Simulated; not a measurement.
Step 2 of the relaxation of Cu interstitial in silicon, charge +1: positions (Å) and forces (eV/Å). Calculation: PBE, PAW (plane waves to 420 eV). 2×2×2 shifted k-points, no spin polarisation. The relaxation began from host sites, with small random moves. Other starts of this defect can end lower.

```
65
Lattice="10.9400 0.0000 0.0000 0.0000 10.9400 0.0000 0.0000 0.0000 10.9400" Properties=species:S:1:pos:R:3:forces:R:3 pbc="T T T"
Si    -0.0317    -0.0397    -0.0171    0.0069    0.0525    0.0277
Si    -0.0745     2.7523     2.7019   -0.1268    0.0816    0.0803
Si     1.3426     1.3683     1.2988   -0.1064   -0.2111   -0.2846
Si     1.3860     4.1522     4.1264   -0.6062    0.7593    0.0556
Si     2.7691    -0.0350     2.7309   -0.1116   -0.7695   -0.3808
Si     2.7460     2.7457    -0.0111   -0.0452    0.0407   -0.1504
Si     4.1329     1.3448     4.1286    1.2734   -0.1354    0.2102
Si     4.1097     4.1063     1.3581   -0.1373    0.0021    0.2117
Si     0.0059     0.0002     5.4659    0.0150    0.0605    0.0315
Si    -0.0040     2.7378     8.2093   -0.0165    0.0205    0.0284
Si     1.3595     1.3675     6.8556    0.0528    0.0673   -0.1422
Si     1.3656     4.1134     9.5586    0.0924   -0.0913    0.0432
Si     2.7333     0.0064     8.2066    0.0064   -0.0793    0.0445
Si     2.7606     2.7616     5.5135    0.1681    0.1243    1.0741
Si     4.1056     1.3619     9.5672   -0.0068    0.0998   -0.0103
Si     4.1534     4.1481     6.8421   -0.0705   -0.0684   -0.0166
Si     0.0144     5.4922    -0.0222   -0.0258   -0.0193    0.0253
Si    -0.0040     8.2042     2.7253    0.0222    0.0082    0.1312
Si     1.3624     6.8468     1.3654    0.0440    0.0220   -0.0310
Si     1.3639     9.5648     4.1065    0.0605   -0.0260   -0.0841
Si     2.7366     5.4942     2.7295    0.1523   -0.0622   -0.0829
Si     2.7336     8.2045    -0.0029    0.0115    0.0646   -0.0305
Si     4.1081     6.8445     4.1036   -0.0136    0.0678    0.0014
Si     4.1427     9.5750     1.3257   -0.0555    0.0067    0.0573
Si    -0.0352     5.4760     5.5031    0.0961   -0.0561   -0.0886
Si    -0.0096     8.2075     8.1983    0.0489   -0.0205   -0.0123
Si     1.3648     6.8439     6.8337    0.0083   -0.0303    0.0382
Si     1.3659     9.5668     9.5599    0.0366   -0.0133    0.0522
Si     2.7343     5.4769     8.1993    0.0272    0.0433   -0.0356
Si     2.7386     8.2076     5.4754   -0.0321   -0.0697   -0.0624
Si     4.1071     6.8389     9.5721   -0.0302   -0.0343    0.0229
Si     4.0925     9.5540     6.8615    0.0096    0.0700   -0.0309
Si     5.4971     0.0123    -0.0258   -0.0280   -0.0096    0.0258
Si     5.4843     2.7490     2.7327   -0.0985   -0.1786    0.0010
Si     6.8438     1.3674     1.3625   -0.0329    0.0784    0.0435
Si     6.8450     4.1027     4.1005    0.0767    0.0397    0.0323
Si     8.1951    -0.0001     2.7312    0.0604    0.0354    0.0822
Si     8.2029     2.7341    -0.0039    0.0396    0.0560   -0.0180
Si     9.5598     1.3638     4.1162    0.0058   -0.0675   -0.1568
Si     9.5607     4.1490     1.3295   -0.0347    0.0180   -0.0343
Si     5.4819    -0.0389     5.5090   -0.0740    0.0570   -0.0298
Si     5.4753     2.7338     8.2080    0.0104    0.0461   -0.0050
Si     6.8415     1.3709     6.8415   -0.0152   -0.0330   -0.0066
Si     6.8401     4.1132     9.5724   -0.0535   -0.0794    0.0321
Si     8.2102    -0.0059     8.1987    0.0155    0.0579   -0.0213
Si     8.2059     2.7323     5.4702   -0.1014    0.0575    0.0405
Si     9.5689     1.3696     9.5672   -0.0040   -0.0300    0.0420
Si     9.5528     4.0951     6.8537    0.0434   -0.0390   -0.0191
Si     5.4648     5.4682     0.0017    0.0874    0.0746   -0.0996
Si     5.4718     8.2092     2.7342   -0.0066    0.0064   -0.0325
Si     6.8311     6.8416     1.3581    0.0147   -0.0124    0.0501
Si     6.8407     9.5699     4.0984   -0.0238   -0.0230    0.0361
Si     8.1998     5.4815     2.7365    0.0069    0.0062   -0.0492
Si     8.2046     8.2026    -0.0077   -0.0387   -0.0081    0.0652
Si     9.5719     6.8422     4.1005   -0.0201   -0.0070    0.0112
Si     9.5561     9.5610     1.3779   -0.0126    0.0144   -0.0369
Si     5.5030     5.4968     5.4586   -0.0680   -0.0481   -0.0475
Si     5.4782     8.2019     8.2107   -0.0440   -0.0181    0.0369
Si     6.8461     6.8474     6.8453    0.0318   -0.0017   -0.0002
Si     6.8507     9.5677     9.5622   -0.0067    0.0228    0.0027
Si     8.2046     5.4767     8.2103   -0.0411   -0.0024   -0.0027
Si     8.2054     8.2067     5.4781    0.0458    0.0325   -0.0941
Si     9.5672     6.8445     9.5673    0.0596    0.0151   -0.0206
Si     9.5756     9.5739     6.8309   -0.0029    0.0317   -0.0037
Cu     2.0980     2.0751     3.4312   -0.5384    0.0036   -0.5160
```

The cell's energy here lies 0.26 eV above the relaxed end, reached after 11 steps.
